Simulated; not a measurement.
**BeTe, response to strain**

The parent structure is BeTe in the zinc blende structure (space group F-43m, No. 216; a = 5.664 Å). Axes: x, y, z lie along the cube axes.

Strains are applied to the cell and any free atomic positions relax; under biaxial strain the out-of-plane vector relaxes too.

Calculations: DFT with PBE, PAW potentials and a 420 eV plane-wave cutoff, without spin-orbit coupling.

| biaxial strain, plane normal [111], relaxed out of plane (%) | out-of-plane strain (%) |
|---|---|
| 0 | 0.00 |
| 0.42 | -0.15 |
| 0.83 | ? |
| 1.25 | -0.47 |
| 1.67 | -0.62 |
| 2.08 | -0.77 |
| 2.5 | -0.92 |

Question: Fit ε⊥ = −νε + γε² (strains in %) to the rows shown and predict the withheld row.

Answer: Least squares on the printed values gives ν = 0.38 (the biaxial Poisson response) and γ = 0.003 (largest residual 0.01 %); this predicts -0.31 %, and the run gives -0.31 %, in agreement.

Stability against distortions was not tested.
